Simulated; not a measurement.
## Response to strain in SnTe

The reference is SnTe in the rock salt structure (space group Fm-3m, No. 225; a = 6.409 Å). Axes: x, y, z lie along the cube axes.

Strains are applied to the cell and any free atomic positions relax; under biaxial strain the out-of-plane vector relaxes too.

All numbers come from an electronic-structure code, PBE, PAW, cutoff 420 eV, scalar-relativistic without spin-orbit coupling.

Notes on the quantities. energy relative to the base: free energy F; pressure: mean of the normal stresses, compression positive.

| variant | band gap | energy relative to the base | pressure | shortest interatomic distance |
|---|---|---|---|---|
| base | 0.05 eV | 0 meV/atom | 0.01 GPa | 6.056 bohr |
| biaxial strain +3.11 %, plane normal [001], relaxed out of plane | 0.16 eV | +21 meV/atom | -1.98 GPa | 6.044 bohr |
| biaxial strain −4.05 %, plane normal [110], relaxed out of plane | zero | +32 meV/atom | 2.7 GPa | 5.811 bohr |
| biaxial strain +0.19 %, plane normal [110], relaxed out of plane | zero | +0.1 meV/atom | -0.1 GPa | 6.059 bohr |
| tensor shear ε_xz = +0.39 % | zero | +0.1 meV/atom | 0.0 GPa | 6.056 bohr |

A biaxial case was relaxed in a doubled cell and then solved in the primitive one. With Te present, leaving out spin-orbit coupling can change the band edges. Whether these cells are dynamically stable was not tested. The final runs are not spin-polarised. Gaps under 0.05 eV, about the width of the smearing, are given as zero. A zero or small gap of SnTe can be the functional's error rather than a property of the material.
